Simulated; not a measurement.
Start of a relaxation of Bi2(Te,Se)3 alloy cell Bi6SeTe8 (tetradymite start):

```
CELL_PARAMETERS angstrom
     13.20667     0.00000     0.00000
     -6.60333    11.43731     0.00000
      0.00000    -2.54162    10.13704
ATOMIC_POSITIONS crystal
  Bi 0.13333 0.26667 0.20000
  Bi 0.13333 0.60000 0.20000
  Bi 0.13333 0.93333 0.20000
  Bi 0.46667 0.26667 0.20000
  Bi 0.46667 0.60000 0.20000
  Bi 0.46667 0.93333 0.20000
  Bi 0.80000 0.26667 0.20000
  Bi 0.80000 0.60000 0.20000
  Bi 0.80000 0.93333 0.20000
  Bi 0.20000 0.40000 0.80000
  Bi 0.20000 0.73333 0.80000
  Bi 0.20000 0.06667 0.80000
  Bi 0.53333 0.40000 0.80000
  Bi 0.53333 0.73333 0.80000
  Bi 0.53333 0.06667 0.80000
  Bi 0.86667 0.40000 0.80000
  Bi 0.86667 0.73333 0.80000
  Bi 0.86667 0.06667 0.80000
  Te 0.00000 0.00000 0.00000
  Te 0.00000 0.33333 0.00000
  Se 0.00000 0.66667 0.00000
  Se 0.33333 0.00000 0.00000
  Se 0.33333 0.33333 0.00000
  Te 0.33333 0.66667 0.00000
  Te 0.66667 0.00000 0.00000
  Te 0.66667 0.33333 0.00000
  Te 0.66667 0.66667 0.00000
  Te 0.07033 0.14067 0.63300
  Te 0.07033 0.47400 0.63300
  Te 0.07033 0.80733 0.63300
  Te 0.40367 0.14067 0.63300
  Te 0.40367 0.47400 0.63300
  Te 0.40367 0.80733 0.63300
  Te 0.73700 0.14067 0.63300
  Te 0.73700 0.47400 0.63300
  Te 0.73700 0.80733 0.63300
  Te 0.26300 0.52600 0.36700
  Te 0.26300 0.85933 0.36700
  Te 0.26300 0.19267 0.36700
  Te 0.59633 0.52600 0.36700
  Te 0.59633 0.85933 0.36700
  Te 0.59633 0.19267 0.36700
  Te 0.92967 0.52600 0.36700
  Te 0.92967 0.85933 0.36700
  Te 0.92967 0.19267 0.36700
```

These are PBE+D3(BJ) (plane waves to 420 eV, PAW) values and carry that method's errors. Scalar-relativistic, without spin–orbit coupling. Its k-point mesh 2×2×3, Fermi–Dirac width 0.01 eV.

Held fixed: nothing of the cell; free forces relaxed under 0.03 eV/Å.

Task: What does it relax into, and how much energy is released?

Result: The energy falls by 0.557 eV, and the end has space group C2, which the start had and the run cannot lower.

```
CELL_PARAMETERS angstrom
     13.07241     0.00000     0.00000
     -6.53621    11.31601     0.00216
      0.00000    -2.51275    10.05277
ATOMIC_POSITIONS crystal
  Bi 0.13765 0.26804 0.19506
  Bi 0.12983 0.60131 0.19521
  Bi 0.13453 0.92777 0.18779
  Bi 0.45999 0.26102 0.18753
  Bi 0.46331 0.59370 0.19469
  Bi 0.46335 0.93464 0.19494
  Bi 0.80062 0.26746 0.20235
  Bi 0.80509 0.60129 0.19492
  Bi 0.80028 0.93408 0.20222
  Bi 0.20380 0.39871 0.80508
  Bi 0.19897 0.73898 0.81247
  Bi 0.20676 0.07223 0.81221
  Bi 0.52852 0.39869 0.80479
  Bi 0.53316 0.73254 0.79765
  Bi 0.52871 0.06536 0.80506
  Bi 0.86962 0.40630 0.80531
  Bi 0.86961 0.73196 0.80494
  Bi 0.86621 0.06592 0.79778
  Te 0.99819 0.00000 0.00000
  Te 0.99917 0.33238 0.99996
  Se 0.99926 0.66595 0.00001
  Se 0.33408 0.00000 0.00000
  Se 0.33331 0.33405 0.99999
  Te 0.33420 0.66670 0.00001
  Te 0.66751 0.00000 0.00000
  Te 0.66750 0.33330 0.99999
  Te 0.66678 0.66762 0.00004
  Te 0.07450 0.13845 0.63183
  Te 0.07565 0.47835 0.63655
  Te 0.07409 0.81272 0.63422
  Te 0.40193 0.13935 0.62931
  Te 0.40224 0.47102 0.62546
  Te 0.39736 0.80509 0.63184
  Te 0.73420 0.14344 0.63273
  Te 0.73259 0.47167 0.63159
  Te 0.73919 0.80340 0.62789
  Te 0.26092 0.52833 0.36841
  Te 0.26259 0.86065 0.37069
  Te 0.26137 0.18728 0.36578
  Te 0.59730 0.52165 0.36345
  Te 0.59076 0.85656 0.36727
  Te 0.59227 0.19491 0.36816
  Te 0.93121 0.52898 0.37454
  Te 0.93605 0.86155 0.36817
  Te 0.93579 0.19660 0.37211
```
